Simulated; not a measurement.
Spacing of the highest filled and lowest empty level at the zone centre in eight small model glasses of hand-chosen composition and density, fast-quenched (anions pushed apart in CHGNet runs), each at its PBE geometry, by PBE and by HSE06 (plane waves, PAW). The cells are the first eight to finish that balance their formal charges, show no moments and no lower geometry on charging where those were tested, and have a gap at both levels; defect levels can set the spacings, and exact exchange is cut at the cells' faces.

| cell | quench by | pressure (GPa) | levels at the gap | PBE (eV) | experiment, tabulated (eV) |
|---|---|---|---|---|---|
| Si28C16N24O4H8 | CHGNet | -2.9 | spread | 1.00 | - |
| Si28C28H20 | CHGNet | 2.4 | spread | 0.57 | - |
| Si24O49Ba | CHGNet | -1.0 | localised at the filled edge | 3.71 | - |
| Si24O51Sb2 | CHGNet | 0.8 | localised at the empty edge | 3.56 | - |
| Si30N44Zr3 | CHGNet | 2.5 | localised at the filled edge | 0.94 | - |
| Si30N42Mg3 | CHGNet | -2.3 | localised at the filled edge | 2.09 | - |
| Si20O32C6H16 | CHGNet | 0.0 | localised at the filled edge | 1.01 | - |
| Si24O24S24 | CHGNet | 1.7 | localised at the filled edge | 1.52 | - |

Question: What does HSE06 give, and how does it move these values against PBE?

Answer: Si28C16N24O4H8 1.65, Si28C28H20 1.01, Si24O49Ba 5.43, Si24O51Sb2 4.78, Si30N44Zr3 1.97, Si30N42Mg3 3.40, Si20O32C6H16 1.96, Si24O24S24 2.32 eV. It raises them by +0.44 to +1.72 eV, +1.01 eV on average. A straight line through the eight gives HSE06 = 1.28 × PBE +0.51 eV, with a scatter of 0.21 eV.
